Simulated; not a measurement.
The structure below was relaxed with DFT with PBEsol, PAW potentials and a 420 eV plane-wave cutoff, without spin-orbit coupling, earlier PAW set.

Space group F-43m (No. 216); a = b = c = 4.987 Å, α = β = γ = 90.00°

| atom | site | symmetry | x | y | z |
|---|---|---|---|---|---|
| N | 4c | -43m | 0.2500 | 0.2500 | 0.2500 |
| In | 4a | -43m | 0.0000 | 0.0000 | 0.0000 |

Task: Write out a cell with all atoms.

Result: 
```xyz
8
Lattice="4.9871 0.0000 0.0000 0.0000 4.9871 0.0000 0.0000 0.0000 4.9871" Properties=species:S:1:pos:R:3 pbc="T T T"
N      1.2468     1.2468     1.2468
In     0.0000     0.0000     0.0000
N      1.2468     3.7403     3.7403
In     0.0000     2.4935     2.4935
N      3.7403     1.2468     3.7403
In     2.4935     0.0000     2.4935
N      3.7403     3.7403     1.2468
In     2.4935     2.4935     0.0000
```
This is the conventional cell.

Stability against distortions was not tested. The final runs are not spin-polarised. The cell was made from InAs by this change: As → N. This is not the structure that InN has at room temperature and ambient pressure.
